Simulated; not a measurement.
AlP (I-4m2), PBEsol with spin-orbit coupling, rigid bands run with an electronic-structure code: Condition of this run: uniaxial stress zz = -2 GPa (compression positive) (the target of the relaxation). band gap 1.35 eV, N_c = 1.21e19 cm⁻³ and N_v = 2.89e19 cm⁻³ at 300 K, conductivity masses along x (a = (0.00, 2.71, 2.80) Å; b = (2.71, 0.00, 2.80) Å; c = (2.71, 2.71, 0.00) Å) of 0.393 mₑ (electrons) and 0.518 mₑ (holes). Take k_BT = 0.02585 eV.

**Question.** Find the intrinsic carrier density and the intrinsic Fermi level.

**Answer.** n_i = √(N_c N_v) exp(−E_g/2k_BT) = 1.87e19 × exp(−26.11) = 8.6e7 cm⁻³. The level lies (k_BT/2) ln(N_v/N_c) = 11 meV from mid-gap (positive towards the conduction band). Each 0.1 eV added to the gap lowers n_i by a factor of 6.9.

**Question.** What built-in voltage has an abrupt junction with N_A = 1e16 and N_D = 1e18 cm⁻³, all dopants ionised?

**Answer.** V_bi = E_g/e − (k_BT/e) ln(N_c N_v/(N_A N_D)) = 1.35 − 0.02585 × 10.46 = 1.08 V. It follows the computed gap one for one.

**Question.** A film of it is 5 nm thick, with its normal along the direction named. Estimate the confinement energies in an infinite well.

**Answer.** ħ²π²/(2m t²) = 0.376 eV·nm²/(m/mₑ × t²) gives 38.3 meV for electrons and 29.0 meV for holes, so the gap would widen to about 1.42 eV. Finite barriers and nonparabolic bands lower this, and with several valleys or bands the heaviest mass along the normal sets the lowest level, not this average.

Rigid, parabolic bands with the computed gap; masses take one relaxation time for all states.
